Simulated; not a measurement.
Subject: the reaction energy. Reaction: Sr (fcc) + 4 La(BC)3 (Pm-3n) → SrLa3(BC)12 (Pmmm) + La (P6₃/mmc). A negative value means that the right-hand side lies lower.

SrLa3(BC)12 (Pmmm), 28 atoms in the cell; this is a structure built by hand that this text hasn't matched to a measured one, k-point mesh 7×7×4 on the run's own vectors.
```xyz
28
Lattice="4.8985 0.0000 0.0000 0.0000 4.8984 0.0000 0.0000 0.0000 9.8066" Properties=species:S:1:pos:R:3 pbc="T T T"
Sr     0.0000     0.0000     0.0000
La     2.4493     2.4492     2.4178
B      0.0000     2.4492     1.2154
B      0.0000     2.4492     3.6754
B      1.2232     0.0000     2.4416
B      3.6753     0.0000     2.4416
B      2.4493     1.2112     0.0000
B      2.4493     3.6872     0.0000
C      2.4493     0.0000     1.2360
C      2.4493     0.0000     3.6794
C      1.2306     2.4492     0.0000
C      3.6680     2.4492     0.0000
C      0.0000     1.2290     2.4540
C      0.0000     3.6694     2.4540
La     0.0000     0.0000     4.9033
La     2.4493     2.4492     7.3889
B      0.0000     2.4492     6.1312
B      0.0000     2.4492     8.5912
B      1.2232     0.0000     7.3651
B      3.6753     0.0000     7.3651
B      2.4493     1.2243     4.9033
B      2.4493     3.6741     4.9033
C      2.4493     0.0000     6.1273
C      2.4493     0.0000     8.5707
C      1.2253     2.4492     4.9033
C      3.6732     2.4492     4.9033
C      0.0000     1.2290     7.3526
C      0.0000     3.6694     7.3526
```

La (P6₃/mmc), 4 atoms in the cell, k-point mesh 18×18×6 on the run's own vectors. Conventional cell: a = b = 3.769 Å, c = 12.113 Å, α = β = 90.00°, γ = 120.00°.

Sr (fcc, Fm-3m), 1 atom in the cell, k-point mesh 18×18×18 on the run's own vectors. Conventional cell: a = 6.0386 Å, b = 6.0386 Å, c = 6.0386 Å, α = 90.00°, β = 90.00°, γ = 90.00°.

La(BC)3 (Pm-3n), 14 atoms in the cell; this is a structure built by hand that this text hasn't matched to a measured one, k-point mesh 8×8×8 on the run's own vectors.
```
CELL_PARAMETERS angstrom
      4.90799     0.00000     0.00000
      0.00000     4.90799     0.00000
      0.00000     0.00000     4.90799
ATOMIC_POSITIONS crystal
  La 0.00000 0.00000 0.00000
  La 0.50000 0.50000 0.50000
  B  0.25000 0.00000 0.50000
  B  0.75000 0.00000 0.50000
  B  0.50000 0.25000 0.00000
  B  0.50000 0.75000 0.00000
  B  0.00000 0.50000 0.25000
  B  0.00000 0.50000 0.75000
  C  0.25000 0.50000 0.00000
  C  0.75000 0.50000 0.00000
  C  0.00000 0.25000 0.50000
  C  0.00000 0.75000 0.50000
  C  0.50000 0.00000 0.25000
  C  0.50000 0.00000 0.75000
```

Plane-wave PAW calculations with the program, its PAW set soft_1, cutoff 420 eV. The structures are at rest with PBE. Neutral cells; Fermi-Dirac smearing of at most 0.10 eV in the solids, energies taken to zero width. Larger cells are relaxed from a start prepared with the learned potential CHGNet, on a coarser mesh till forces fall under 0.03 eV/Å, which some starts already meet. A dispersion term (D3(BJ), or D4 for r2SCAN) was computed beside these levels and is taken off wherever the name lacks it. Space groups of crystals are read within 0.01 Å. Nuclei at rest; no vibrational terms. Cells are local rest points, mostly with their start's symmetry. Spin-orbit coupling is left out.

**Question.** Estimate the value that PBE returns for this input.

**Answer.** 0.82 eV, for Sr (fcc) + 4 La(BC)3 (Pm-3n) → SrLa3(BC)12 (Pmmm) + La (P6₃/mmc).
